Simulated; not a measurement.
Reference: KNbO₃ (Amm2), PBEsol with spin-orbit coupling, rigid bands (plane waves, PAW); axes and stresses refer to this cell.

```
KNbO3
1.0
    3.96168     0.00000     0.00000
    0.00000     2.84223     2.85147
    0.00000    -2.84223     2.85147
K Nb O
1 1 3
Direct
  0.50000   0.51262   0.51262
  0.00000   0.00013   0.00013
  0.00000   0.53308   0.02876
  0.00000   0.02876   0.53308
  0.50000   0.03342   0.03342
```

* **electron conductivity mass**: 0.54 mₑ
* **Seebeck coefficient, p-type 1e19 cm⁻³**: 522 μV/K
* **electron mass along x**: 0.34 mₑ

Change: functional PBE, cell relaxed with it. What happens to electron conductivity mass, Seebeck coefficient, p-type 1e19 cm⁻³, electron mass along x?

electron conductivity mass goes up to 0.64 mₑ; Seebeck coefficient, p-type 1e19 cm⁻³ moves little, to 521 μV/K; electron mass along x rises to 0.40 mₑ.

Masses are for dilute carriers at 300 K, harmonic means over directions unless an axis is named. Seebeck coefficients are for the stated density at 300 K, with one relaxation time for all states and whether or not that doping can be reached. 

Formula and space group known from diffraction (Crystallography Open Database), not checked to be the room-temperature form: KNbO3 (Amm2).
